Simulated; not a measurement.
A structure of Zr-slab on MoSe2 (a run towards one local minimum of the spacing) (MoSe2 trigonal-prismatic (1H); facing Zr atop Se, held by symmetry; layers strained to one cell) off equilibrium:

```
CELL_PARAMETERS angstrom
      3.28228     0.00000     0.00000
     -1.64114     2.84254     0.00000
      0.00000     0.00000    31.92000
ATOMIC_POSITIONS crystal
  Se 0.66667 0.33333 0.28195
  Mo 0.33333 0.66667 0.33427
  Se 0.66667 0.33333 0.38659
  Zr 0.66667 0.33333 0.47744
  Zr 0.00000 0.00000 0.55764
  Zr 0.66667 0.33333 0.63784
  Zr 0.00000 0.00000 0.71805
```

All values below come from PBE+D3(BJ) (plane waves to 420 eV, PAW). Spin–orbit coupling is left out; the runs are not spin-polarised. Its k-point mesh 15×15×1, Fermi–Dirac width 0.05 eV. A dipole correction is on.

What forces act on the atoms (eV/Å, in the order given)?


| atom | Fx | Fy | Fz |
|---|---|---|---|
| Se1 | 0.000 | 0.000 | -0.068 |
| Mo2 | 0.000 | 0.000 | -0.280 |
| Se3 | 0.000 | 0.000 | 0.759 |
| Zr4 | 0.000 | 0.000 | -0.025 |
| Zr5 | 0.000 | 0.000 | -0.342 |
| Zr6 | 0.000 | 0.000 | 0.609 |
| Zr7 | 0.000 | 0.000 | -0.654 |
